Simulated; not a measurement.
Base system: TiO$_{2}$ in the anatase structure (space group I4_1/amd, No. 141; a = 3.770 Å, c = 9.552 Å). Axes: x, y, z lie along a, b, c of the conventional cell.

The values are results of PBEsol (plane waves to 420 eV, PAW, scalar-relativistic without spin-orbit coupling), not measurements.

Now apply this change: the cell is compressed by 2.40 % along z with no lateral relaxation, atoms relaxed at fixed cell.

### Question
Predict the stress tensor and what it implies for the stiffness.

### Answer
Stress of the strained cell less that of the base (GPa, compression positive):
```
   3.71    0.00    0.00
   0.00    3.71    0.00
   0.00    0.00    4.75
```

Then −Δσ_ii/ε with ε = -0.0240 gives secant stiffness values (nonlinear terms included at this strain): C33 ≈ 198 GPa, C13 ≈ 154 GPa and C23 ≈ 154 GPa.

As a check, the harmonic strain energy −½ V₀ Δσ:ε is 4.0 meV/atom; the computed energy rise is 4.0 meV/atom.

No phonon test of stability was made. The final runs are not spin-polarised.

The program is an electronic-structure code.
